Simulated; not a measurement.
Consider a (0001) superlattice of 4 layers of ZnSe and 16 of CdSe (both in the wurtzite type), in-plane lattice that of CdSe; the cell holds Zn4Se20Cd16 (ZnSe held in this type, which need not be the stable form). Offsets are the edge of CdSe less that of ZnSe.

Values marked by level come from PBE (plane waves to 420 eV, PAW); HSE06 (plane waves to 420 eV, PAW). Geometries and values that name no level are of the first. Spin–orbit coupling is left out; PBE gaps are too small against experiment. Its k-point mesh 6×6×1, Fermi–Dirac width 0.01 eV. HSE06 ran on meshes of its own (6×6×3); its edges and gaps are taken over the mesh and over extra points off it, mostly where PBE has its edges.

Predict its period, gap and band alignment.

period: 69.94 Å
in-plane lattice vector: 4.383 Å
strain of bulk ZnSe held on this lattice, in plane and along the normal: +8.28 %, then -4.21 %
PBE gap of the superlattice over the mesh and listed points off it: 0.43 eV
slope of the mean potential energy in ZnSe: -3.0 MV/cm × e
slope of the mean potential energy in CdSe: +0.6 MV/cm × e
valence offset, CdSe less ZnSe (PBE): +0.06 eV
valence offset, CdSe less ZnSe (HSE06 edges on the PBE line-up): +0.07 eV
